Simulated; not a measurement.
```
CELL_PARAMETERS angstrom
     18.50000     0.00000     0.00000
      0.00000    18.50000     0.00000
      0.00000     0.00000     6.87814
ATOMIC_POSITIONS crystal
  Si 0.36987 0.50418 0.52308
  Si 0.42703 0.40050 0.64752
  Si 0.45335 0.43275 0.96973
  Si 0.45528 0.59792 0.49576
  Si 0.48474 0.63035 0.81882
  Si 0.54004 0.36524 0.52308
  Si 0.53384 0.53133 0.98999
  Si 0.55864 0.56170 0.31917
  Si 0.61481 0.46768 0.49576
  Si 0.64069 0.50303 0.81882
  H  0.33053 0.49095 0.33664
  H  0.31466 0.52615 0.67171
  H  0.37566 0.33759 0.65092
  H  0.38457 0.45174 0.07224
  H  0.48572 0.36915 0.07224
  H  0.42102 0.66201 0.39796
  H  0.41707 0.65652 0.91616
  H  0.53811 0.69135 0.82085
  H  0.53494 0.32405 0.33664
  H  0.57261 0.31554 0.67172
  H  0.61006 0.62468 0.31622
  H  0.68445 0.44693 0.39795
  H  0.67987 0.44196 0.91616
  H  0.68978 0.56752 0.82085
```

Calculation: PBE (plane waves to 420 eV, PAW). Mesh 1×1×6. No spin polarisation. It repeats along c; a and b span vacuum. An idealised model, cut from the bulk lattice. Only distortions within the start's symmetry and period were free.

**Question.** Tabulate the two highest filled and two lowest empty levels along the axis, from the valence top.

**Answer.** 
```csv
k (2π/c),v2 (eV),v1 (eV),c1 (eV),c2 (eV)
0.000,-0.51,0.00,3.87,4.12
0.042,-0.51,-0.01,3.86,4.10
0.083,-0.51,-0.03,3.83,4.06
0.125,-0.51,-0.08,3.78,4.03
0.167,-0.51,-0.14,3.72,4.02
0.208,-0.50,-0.21,3.67,4.02
0.250,-0.49,-0.29,3.63,4.02
0.292,-0.48,-0.38,3.62,4.02
0.333,-0.45,-0.45,3.62,3.94
0.375,-0.50,-0.43,3.64,3.85
0.417,-0.53,-0.41,3.66,3.77
0.458,-0.54,-0.39,3.68,3.72
0.500,-0.54,-0.39,3.69,3.70
```
